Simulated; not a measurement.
(Mg,Cd)S: Cd$_{3}$MgS$_{4}$

A 16-atom cell of (Mg,Cd)S started in the rock salt structure, site fractions Mg 0.250, Cd 0.750, short-range order -0.11 among the nearest mixed sites of the first mixed sublattice (0 is random, a negative value favours unlike neighbours), space group Cmmm at the end, an ordered arrangement that its symmetry holds.

Calculation: PBE (plane waves to 420 eV, PAW). Scalar-relativistic, without spin–orbit coupling; PBE gaps are too small against experiment. Its k-point mesh 4×4×4, Fermi–Dirac width 0.01 eV.

| Property | Result |
|---|---|
| volume per atom | 20.10 Å³ |
| Cd–S bonds (within 1.22 times the sum of covalent radii) | 2.734 Å on average, from 2.719 to 2.765 (36) |
| Mg–S bonds (within 1.22 times the sum of covalent radii) | 2.674 Å on average, from 2.674 to 2.674 (12) |
| PBE gap over the mesh and listed points off it | 0.26 eV |

```xyz
16
Lattice="0.0000 5.4360 5.4360 5.4387 -0.0013 5.4374 5.4387 5.4374 -0.0013" Properties=species:S:1:pos:R:3 pbc="T T T"
Cd     0.0000     0.0000     0.0000
Cd     2.7194     2.7187    -0.0007
Cd     2.7194    -0.0007     2.7187
Cd     5.4387     2.7180     2.7180
Cd     0.0000     2.7180     2.7180
Mg     2.7194     5.4367     2.7173
Mg     2.7194     2.7173     5.4367
Cd     5.4387     5.4360     5.4360
S      2.7194     2.7626     2.7626
S      5.3931     5.4367     2.7173
S      5.3931     2.7173     5.4367
S      8.1581     5.4806     5.4806
S      2.7194     5.3914     5.3914
S      5.4844     8.1547     5.4353
S      5.4844     5.4353     8.1547
S      8.1581     8.1095     8.1095
```
